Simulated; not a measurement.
Take Pt in the fcc (Cu type) structure (space group Fm-3m, No. 225; a = 3.9415 Å; relaxed with 0.1 eV smearing) as the base. Axes: x, y, z lie along the cube axes.

Method: r2SCAN/PAW, no spin-orbit coupling, earlier PAW set.

Base values:

| Item | Value |
|---|---|
| Shortest interatomic distance | 2.787 Å |

Now apply this change: compressive biaxial strain of 1.74 % in the plane normal to [001], as in epitaxy on a mismatched substrate; the out-of-plane cell vector and the atoms relax.

Problem. Predict the out-of-plane strain, relative to the unstrained crystal.

Solution. The out-of-plane strain is +2.48 %.

Whether these cells are dynamically stable was not tested. The final runs are not spin-polarised.
